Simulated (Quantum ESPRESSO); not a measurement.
**Quantum ESPRESSO run on Li₂O (I4mm, 3 atoms in the cell): self-consistent single point**

Level of theory: LDA (PZ), GBRV 1.5 ultrasoft (LDA) pseudopotentials (plane waves; Quantum ESPRESSO).

Input as run:

```fortran
&CONTROL
 calculation = 'scf'
 prefix = 'li2o'
 outdir = './out'
 pseudo_dir = './'
 tprnfor = .true.
 tstress = .true.
/
&SYSTEM
 ibrav = 0
 nat = 3
 ntyp = 2
 ecutwfc = 40
 ecutrho = 200
 occupations = 'smearing'
 smearing = 'fd'
 degauss = 0.00147
/
&ELECTRONS
 conv_thr = 1e-8
 mixing_beta = 0.4
/
ATOMIC_SPECIES
Li     6.9400  li_lda_v1.4.uspp.F.UPF
O     15.9990  o_lda_v1.2.uspp.F.UPF
CELL_PARAMETERS {angstrom}
   0.00000000     2.29845000     2.29845000
   2.29845000     0.00000000     2.29845000
   2.29845000     2.29845000     0.00000000
ATOMIC_POSITIONS {crystal}
Li    0.25000000    0.25000000    0.25000000
Li    0.75000000    0.75000000    0.75000000
O     0.01087700    0.01087700   -0.01087700
K_POINTS {automatic}
9 9 9  0 0 0
```

Output, abridged:

```
     Message from routine setup:
     using ibrav=0 with symmetry is DISCOURAGED, use correct ibrav instead
     G-vector sticks info
     --------------------
     sticks:   dense  smooth     PW     G-vecs:    dense   smooth      PW
     Sum         511     421    139                 7799     5601    1067

     bravais-lattice index     =            0
     lattice parameter (alat)  =       6.1426  a.u.
     unit-cell volume          =     163.8822 (a.u.)^3
     number of atoms/cell      =            3
     number of atomic types    =            2
     number of electrons       =        12.00
     number of Kohn-Sham states=           10
     kinetic-energy cutoff     =      40.0000  Ry
     charge density cutoff     =     200.0000  Ry
     scf convergence threshold =      1.0E-08
     mixing beta               =       0.4000
     number of iterations used =            8  plain     mixing
     Exchange-correlation= SLA  PZ   NOGX NOGC
                           (   1   1   0   0   0   0   0)

     crystal axes: (cart. coord. in units of alat)
               a(1) = (   0.000000   0.707107   0.707107 )
               a(2) = (   0.707107   0.000000   0.707107 )
               a(3) = (   0.707107   0.707107   0.000000 )

     reciprocal axes: (cart. coord. in units 2 pi/alat)
               b(1) = ( -0.707107  0.707107  0.707107 )
               b(2) = (  0.707107 -0.707107  0.707107 )
               b(3) = (  0.707107  0.707107 -0.707107 )

     ./li_lda_v1.4.uspp.F.UPF
     Pseudo is Ultrasoft, Zval =  3.0
     Using radial grid of  751 points,  5 beta functions with:
     Q(r) pseudized with 10 coefficients,  rinner =    1.150   1.150   1.150

     ./o_lda_v1.2.uspp.F.UPF
     Pseudo is Ultrasoft + core correction, Zval =  6.0
     Using radial grid of  737 points,  5 beta functions with:
     Q(r) pseudized with  8 coefficients,  rinner =    0.900   0.900   0.900
                                                       0.900   0.900

     atomic species   valence    mass     pseudopotential
     Li                3.00     6.94000     Li( 1.00)
     O                 6.00    15.99900     O ( 1.00)

      8 Sym. Ops. (no inversion) found

   Cartesian axes

     site n.     atom                  positions (alat units)
         1        Li     tau(   1) = (   0.3535534   0.3535534   0.3535534  )
         2        Li     tau(   2) = (   1.0606602   1.0606602   1.0606602  )
         3        O      tau(   3) = (   0.0000000   0.0000000   0.0153824  )

     number of k points=    75  Fermi-Dirac smearing, width (Ry)=  0.0015
                       cart. coord. in units 2pi/alat
        k(    1) = (   0.0000000   0.0000000   0.0000000), wk =   0.0027435
        k(    2) = (   0.0785674   0.0785674  -0.0785674), wk =   0.0219479
        k(    3) = (   0.1571348   0.1571348  -0.1571348), wk =   0.0219479
   [... 72 lines left out ...]

     Dense  grid:     7799 G-vectors     FFT dimensions: (  27,  27,  27)

     Smooth grid:     5601 G-vectors     FFT dimensions: (  25,  25,  25)

     Initial potential from superposition of free atoms

     starting charge      11.0985, renormalised to      12.0000

     Self-consistent Calculation

     iteration #  1     ecut=    40.00 Ry     beta= 0.40
     Davidson diagonalization with overlap
     ethr =  1.00E-02,  avg # of iterations =  2.5

     Threshold (ethr) on eigenvalues was too large:
     Diagonalizing with lowered threshold

     Davidson diagonalization with overlap
     ethr =  7.93E-04,  avg # of iterations =  1.4

     total energy              =     -61.17761530 Ry
     estimated scf accuracy    <       0.09631890 Ry

     iteration #  2     ecut=    40.00 Ry     beta= 0.40
     Davidson diagonalization with overlap
     ethr =  8.03E-04,  avg # of iterations =  1.0

     total energy              =     -61.15919204 Ry
     estimated scf accuracy    <       0.02946929 Ry

     iteration #  3     ecut=    40.00 Ry     beta= 0.40
     Davidson diagonalization with overlap
     ethr =  2.46E-04,  avg # of iterations =  2.0

     total energy              =     -61.16234880 Ry
     estimated scf accuracy    <       0.00014929 Ry

   [... 4 blocks of this kind left out ...]

     iteration #  8     ecut=    40.00 Ry     beta= 0.40
     Davidson diagonalization with overlap
     ethr =  1.79E-08,  avg # of iterations =  1.7

     total energy              =     -61.16260742 Ry
     estimated scf accuracy    <       0.00000031 Ry

     iteration #  9     ecut=    40.00 Ry     beta= 0.40
     Davidson diagonalization with overlap
     ethr =  2.58E-09,  avg # of iterations =  1.9

     End of self-consistent calculation

          k = 0.0000 0.0000 0.0000 (   725 PWs)   bands (ev):

   -39.3132 -38.9265 -12.5804   2.5051   2.5051   2.5146   7.8709  14.2078
    14.2175  14.2175

          k = 0.0786 0.0786-0.0786 (   700 PWs)   bands (ev):

   -39.2996 -38.9364 -12.5577   2.0852   2.4442   2.4530   8.1933  14.2032
    14.3982  14.4464

   [... 73 blocks of this kind left out ...]

     the Fermi energy is     3.1397 ev

!    total energy              =     -61.16260745 Ry
     estimated scf accuracy    <          4.5E-10 Ry
     smearing contrib. (-TS)   =      -0.00000000 Ry
     internal energy E=F+TS    =     -61.16260745 Ry

     The total energy is F=E-TS. E is the sum of the following terms:
     one-electron contribution =     -24.92905826 Ry
     hartree contribution      =      15.02848590 Ry
     xc contribution           =     -13.86474214 Ry
     ewald contribution        =     -37.39729295 Ry

     convergence has been achieved in   9 iterations

     Forces acting on atoms (cartesian axes, Ry/au):

     atom    1 type  1   force =     0.00000000   -0.00000000    0.00478176
     atom    2 type  1   force =     0.00000000    0.00000000    0.00478176
     atom    3 type  2   force =     0.00000000   -0.00000000   -0.00956351

     Total force =     0.011713     Total SCF correction =     0.000020

          total   stress  (Ry/bohr**3)                   (kbar)     P=      -51.76
  -0.00034973  -0.00000000  -0.00000000          -51.45       -0.00       -0.00
  -0.00000000  -0.00034973   0.00000000           -0.00      -51.45        0.00
   0.00000000  -0.00000000  -0.00035607            0.00       -0.00      -52.38

   JOB DONE.
```

The run converged in 9 iterations.

The starting cell has typed, rounded lattice constants, without a prior relaxation at this level. Its lattice was rescaled by up to half a per cent. One atom was moved a little off its site on purpose. With a pressure of about -5 GPa the cell is away from its equilibrium volume at this level.
